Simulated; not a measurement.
Start of a relaxation of (CaSe)6/(AgBr)6 rock salt (001) superlattice on CaSe:

```
CELL_PARAMETERS angstrom
      4.21250     0.00000     0.00000
      0.00000     4.21250     0.00000
      0.00000     0.00000    35.13162
ATOMIC_POSITIONS crystal
  Ca 0.00000 0.00000 0.00000
  Se 0.50000 0.50000 0.00000
  Ca 0.50000 0.50000 0.08478
  Se 0.00000 0.00000 0.08478
  Ca 0.00000 0.00000 0.16957
  Se 0.50000 0.50000 0.16957
  Ca 0.50000 0.50000 0.25435
  Se 0.00000 0.00000 0.25435
  Ca 0.00000 0.00000 0.33914
  Se 0.50000 0.50000 0.33914
  Ca 0.50000 0.50000 0.42392
  Se 0.00000 0.00000 0.42392
  Ag 0.00000 0.00000 0.50726
  Br 0.50000 0.50000 0.50726
  Ag 0.50000 0.50000 0.58914
  Br 0.00000 0.00000 0.58914
  Ag 0.00000 0.00000 0.67102
  Br 0.50000 0.50000 0.67102
  Ag 0.50000 0.50000 0.75290
  Br 0.00000 0.00000 0.75290
  Ag 0.00000 0.00000 0.83478
  Br 0.50000 0.50000 0.83478
  Ag 0.50000 0.50000 0.91667
  Br 0.00000 0.00000 0.91667
```

Computed with PBE (plane waves to 420 eV, PAW). Scalar-relativistic, without spin–orbit coupling. Its k-point mesh 6×6×1, Fermi–Dirac width 0.01 eV.

Held fixed: cell quantities a, b, angles; free forces relaxed under 0.02 eV/Å.

What does it relax into, and how much energy is released?

The energy falls by 0.141 eV, and the end has space group P4/nmm, which the start had and the run cannot lower.

```
CELL_PARAMETERS angstrom
      4.21250     0.00000     0.00000
      0.00000     4.21250     0.00000
      0.00000     0.00000    34.93907
ATOMIC_POSITIONS crystal
  Ca 0.00000 0.00000 0.99810
  Se 0.50000 0.50000 0.99927
  Ca 0.50000 0.50000 0.08434
  Se 0.00000 0.00000 0.08390
  Ca 0.00000 0.00000 0.16922
  Se 0.50000 0.50000 0.16940
  Ca 0.50000 0.50000 0.25470
  Se 0.00000 0.00000 0.25452
  Ca 0.00000 0.00000 0.33958
  Se 0.50000 0.50000 0.34002
  Ca 0.50000 0.50000 0.42582
  Se 0.00000 0.00000 0.42465
  Ag 0.00000 0.00000 0.50158
  Br 0.50000 0.50000 0.51041
  Ag 0.50000 0.50000 0.59171
  Br 0.00000 0.00000 0.58784
  Ag 0.00000 0.00000 0.66952
  Br 0.50000 0.50000 0.67204
  Ag 0.50000 0.50000 0.75440
  Br 0.00000 0.00000 0.75188
  Ag 0.00000 0.00000 0.83221
  Br 0.50000 0.50000 0.83608
  Ag 0.50000 0.50000 0.92234
  Br 0.00000 0.00000 0.91351
```
